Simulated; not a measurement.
Results of PBE+SOC (plane waves, PAW) for white tin (β-Sn).

Run with plane-wave cutoff 520 eV, 20×20×20 k mesh, Fermi–Dirac smearing 0.05 eV, PAW data made under PBE.

Shape and atoms are relaxed at each volume.

Pressure at four volumes; x = ln(V/28.410 Å³). One pressure is withheld.

```tsv
V (Å³/atom)	x	P (GPa)
27.273	-0.0408	2.13
28.410	0.0000	0.00
28.978	0.0198	-0.89
29.546	0.0392	?
```

Q: Pass a parabola P(x) through the three rows shown, estimate the bulk modulus and its pressure derivative near zero pressure, and predict the withheld pressure.

A: Slopes between the rows: (0.00 − (2.13))/(0.0000 − (-0.0408)) = -52.21 and (-0.89 − (0.00))/(0.0198 − (0.0000)) = -44.95 GPa. Their difference over the span 0.0606 is c = 7.26/0.0606 = 119.8 GPa, so P(x) = 2.13 + (-52.21)(x − (-0.0408)) + 119.8 (x − (-0.0408))(x − (0.0000)). At the middle row B = −dP/dx = −[-52.21 + 119.8 × 0.0408] = 47.3 GPa, and B′ = dB/dP = 2c/B = 5.1. At x = 0.0392 the parabola gives -1.67 GPa; the run gives -1.69 GPa. The Birch–Murnaghan fit to the energies at all volumes has B0 = 47.3 GPa and B′ = 4.9.

Measured, for comparison: bulk modulus 57.0 GPa (temperature not stated, not corrected to a static lattice; as tabulated in Chen et al. (2023), arXiv:2209.05059). Computed less measured: bulk modulus -17 %.
